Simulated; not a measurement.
The starting structures come from a database of crystals and need not be the phases stable at ambient conditions.

 Where the default PAW files enter, the runs use the earlier of the program's two default sets.

Given:

```xyz
12
Lattice="5.0747 0.0000 0.0000 0.0000 5.2834 0.0000 0.0000 0.0000 5.1011" Properties=species:S:1:pos:R:3 pbc="T T T"
Zr     1.3522     0.1599     3.8210
Zr     3.7225     5.1235     1.2705
Zr     1.3522     2.4818     1.2705
Zr     3.7225     2.8016     3.8210
O      2.7236     1.2145     2.5548
O      2.3511     4.0689     0.0043
O      2.7236     1.4272     0.0043
O      2.3511     3.8562     2.5548
O      0.3418     1.9286     3.0918
O      4.7328     3.3548     0.5413
O      0.3418     0.7131     0.5413
O      4.7328     4.5703     3.0918
```

Space group of this cell: Pca2_1. The cell is taken as given.

Level of theory: r2SCAN (plane waves, PAW).

The current runs along the normal of the first two printed vectors; no spin-orbit coupling. Scaled by the factor s: all lengths (ions clamped). Meshes 6×6×6 and 6×6 across the current in all rows.

```
s     mean pressure (GPa)  band gap (eV)
----  -------------------  -------------
0.98                 16.9              ?
1.00                 -0.2           4.40
1.02                -13.2           4.15
```

Question: Take the slope of the band gap against ln s from the two given rows, extrapolate to s = 0.98, and say what the run there gives.

Answer: Slope = (4.15 − 4.40) / ln 1.02 = -12.6 eV. The line gives 4.40 + (-12.6) × ln 0.98 = 4.65 eV. The run gives 4.65 eV, on the line to within about 0.01 eV.
